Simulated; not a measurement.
```yaml
crystal:
  lattice:
    - [4.05362, 0.00000, 0.00000]
    - [-2.02681, 3.51054, 0.00000]
    - [0.00000, 0.00000, 29.97593]
  atoms:
    - { symbol: Ga, position: [0.00000, 0.00000, 0.00013] }
    - { symbol: As, position: [0.00000, 0.00000, 0.08349] }
    - { symbol: Ga, position: [0.66667, 0.33333, 0.11130] }
    - { symbol: As, position: [0.66667, 0.33333, 0.19417] }
    - { symbol: Ga, position: [0.33333, 0.66667, 0.22210] }
    - { symbol: As, position: [0.33333, 0.66667, 0.30547] }
    - { symbol: Ga, position: [0.66667, 0.33333, 0.33346] }
    - { symbol: As, position: [0.66667, 0.33333, 0.41682] }
    - { symbol: Ga, position: [0.33333, 0.66667, 0.44463] }
    - { symbol: As, position: [0.33333, 0.66667, 0.52751] }
    - { symbol: Ga, position: [0.00000, 0.00000, 0.55543] }
    - { symbol: As, position: [0.00000, 0.00000, 0.63881] }
    - { symbol: Ga, position: [0.33333, 0.66667, 0.66680] }
    - { symbol: As, position: [0.33333, 0.66667, 0.75016] }
    - { symbol: Ga, position: [0.00000, 0.00000, 0.77797] }
    - { symbol: As, position: [0.00000, 0.00000, 0.86084] }
    - { symbol: Ga, position: [0.66667, 0.33333, 0.88876] }
    - { symbol: As, position: [0.66667, 0.33333, 0.97214] }
```

Method: PBE (plane waves to 420 eV, PAW). Spin–orbit coupling is left out; PBE gaps are too small against experiment. Its k-point mesh 12×12×2, Fermi–Dirac width 0.01 eV.

Task: Which polytype is this, and how does it compare with the cubic form?

Result: GaAs 9R (hch), stacking ACBCBABAC, hexagonality 67 %, space group R3m (a stacking that need not occur in nature); +7.8 meV/atom against 3C, layer spacing over a = 0.8216 (ideal 0.8165), PBE gap 0.17 eV.
